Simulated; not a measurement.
Cubic perovskite RbCdF₃, treated with r²SCAN-D4 (plane waves, PAW).

Numerical settings: plane-wave cutoff 560 eV, 8×8×8 k mesh, Fermi–Dirac smearing 0.01 eV, scalar-relativistic PAW data made under PBE.

Response to compression and expansion:

| V (Å³/atom) | P (GPa) | direct gap at Γ (eV) | smallest gap on the k mesh (eV) |
|---|---|---|---|
| 16.083 | 4.81 | 6.109 | 4.022 |
| 16.425 | 3.01 | 5.954 | 4.004 |
| 16.767 | 1.42 | 5.805 | 3.984 |
| 17.109 | 0.00 | 5.661 | 3.962 |
| 17.452 | -1.27 | 5.523 | 3.940 |
| 17.794 | -2.39 | 5.390 | 3.916 |
| 18.136 | -3.39 | 5.262 | 3.890 |

The fundamental gap (3.96 eV at the equilibrium volume, with added k points) lies elsewhere than Γ–Γ.

Note: the relaxation could not lower the start's symmetry, so the cell can be a saddle point above a distorted one.

Spin–orbit coupling is not included.

The program is an electronic-structure code.
